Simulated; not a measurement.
Base system: TlBr in the CsCl type structure (space group Pm-3m, No. 221; a = 4.053 Å). Axes: x, y, z lie along the cube axes.

Level of theory: PBE, no SOC.

For the base:

- Valley order: X along ⟨100⟩ 1.99 eV; R along ⟨111⟩ 2.35 eV

It is then changed as follows: biaxial strain +2.08 %, plane normal [111], relaxed out of plane (Cartesian); in-plane vectors clamped, the third vector and the atoms free.

Question: What happens to the valley order, out-of-plane strain and energy relative to the base?

Answer: The valley order (the lowest conduction-band minima on the path, energy above the VBM, named in the base's zone) changes from X along ⟨100⟩ 1.99 eV; R along ⟨111⟩ 2.35 eV to X along [100] 2.02 eV; R along [111] 2.34 eV; the out-of-plane strain is -2.10 %; the energy grows by 2.1 meV/atom.

Spin-orbit coupling, missing from the scalar runs, can matter with Tl. The levels and masses belong to the bands next to the band gap. No phonon test of stability was made.
